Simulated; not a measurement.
BeTe in the zinc blende type, held in plane at the (001) lattices named and relaxed along the normal. Left out are strains over 5 % and unequal in-plane strains.

Levels used, each named beside its values: PBE (plane waves to 420 eV, PAW); r2SCAN (plane waves to 500 eV, PAW); PBE with spin-orbit coupling (plane waves to 420 eV, PAW); HSE06 (plane waves to 420 eV, PAW); HSE06 with spin-orbit coupling (plane waves to 420 eV, PAW). Geometries and values that name no level are of the first. Values not marked SOC have no spin–orbit coupling. HSE06 ran on meshes of its own (5×5×4, 4×4×3); its edges and gaps are taken over the mesh and over extra points off it, mostly where PBE has its edges.

```json
[
 {"in-plane lattice of": "Si", "in-plane strain (%)": "-3.390", "strain along the normal (%)": "2.49"},
 {"in-plane lattice of": "BeTe -3 %", "in-plane strain (%)": "-2.990", "strain along the normal (%)": "2.20"},
 {"in-plane lattice of": "BeTe -1 %", "in-plane strain (%)": "-0.9900", "strain along the normal (%)": "0.76"},
 {"in-plane lattice of": "ZnSe -2 %", "in-plane strain (%)": "-0.8000", "strain along the normal (%)": "0.59"},
 {"in-plane lattice of": "BeTe +1 %", "in-plane strain (%)": "1.010", "strain along the normal (%)": "-0.80"},
 {"in-plane lattice of": "ZnSe", "in-plane strain (%)": "1.220", "strain along the normal (%)": "-0.94"},
 {"in-plane lattice of": "GaAs", "in-plane strain (%)": "1.480", "strain along the normal (%)": "-1.14"},
 {"in-plane lattice of": "Ge", "in-plane strain (%)": "1.820", "strain along the normal (%)": "-1.37"},
 {"in-plane lattice of": "BeTe +3 %", "in-plane strain (%)": "3.010", "strain along the normal (%)": "withheld"},
 {"in-plane lattice of": "ZnSe +2 %", "in-plane strain (%)": "3.250", "strain along the normal (%)": "-2.50"},
 {"in-plane lattice of": "CdS", "in-plane strain (%)": "4.630", "strain along the normal (%)": "-3.65"}
]
```

### Question
Fit y = a + b x to the rows shown by least squares, with x the second column and y the third, and predict the withheld row.

### Answer
The fit gives a = -0.037 and b = -0.761, with a root-mean-square miss of 0.043 on the rows shown. At x = 3.010 it predicts -2.33; the run gives -2.33, a miss of 0.00.
